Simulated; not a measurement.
The structure below was relaxed with Kohn–Sham DFT with the r2SCAN functional, run with PAW and 500 eV plane waves, spin-orbit coupling left out.

```yaml
crystal:
  lattice:
    - [4.28264, 0.00000, 0.00000]
    - [0.00000, 4.28394, 6.05821]
    - [0.00000, -4.28394, 6.05821]
  atoms:
    - { symbol: As, position: [0.50000, 0.12564, 0.62431] }
    - { symbol: As, position: [0.00000, 0.12539, 0.12539] }
    - { symbol: P, position: [0.00000, 0.62476, 0.62476] }
    - { symbol: As, position: [0.50000, 0.62431, 0.12564] }
    - { symbol: In, position: [0.00000, 0.50259, 0.99343] }
    - { symbol: In, position: [0.50000, 0.50416, 0.50416] }
    - { symbol: In, position: [0.50000, 0.99972, 0.99972] }
    - { symbol: In, position: [0.00000, 0.99343, 0.50259] }
```

Find the space group and the Wyckoff positions.

Space group Amm2 (No. 38); a = 4.283 Å, b = 8.568 Å, c = 12.116 Å, α = β = γ = 90.00°

```csv
atom,site,symmetry,x,y,z
As,4e,m..,0.5000,0.2493,0.3750
As,2a,mm2,0.0000,0.0000,0.1254
P,2a,mm2,0.0000,0.0000,0.6248
In,4d,m..,0.0000,0.2546,0.2480
In,2b,mm2,0.5000,0.5000,0.0042
In,2b,mm2,0.5000,0.5000,0.4997
```

Describe the coordination.

The crystal has 16 atoms in its conventional cell. Conventional cell: a = 4.2826 Å, b = 8.5679 Å, c = 12.1164 Å, α = β = γ = 90.00°. As1 is surrounded by 4 In at 2.626–2.648 Å (tetrahedral). As2 is surrounded by 4 In at 2.627–2.639 Å (tetrahedral). P is coordinated by 4 In at 2.579–2.592 Å (tetrahedral). In1 is surrounded by 1 P at 2.579 Å and 3 As at 2.637–2.639 Å (tetrahedral). In2 is coordinated by 2 P at 2.592 Å and 2 As at 2.648 Å (tetrahedral). In3 is coordinated by 4 As at 2.626 Å (tetrahedral). (Neighbours: up to the widest gap in distance over summed covalent radii, below 1.35, at either atom; cation-cation and far metal-metal contacts left out.)

These are small ordered cells, not random alloys; other orderings at the same x differ. No phonon test of stability was made. The cell was made from InP by this change: x(As) = 0.75, 8 atoms, Amm2.
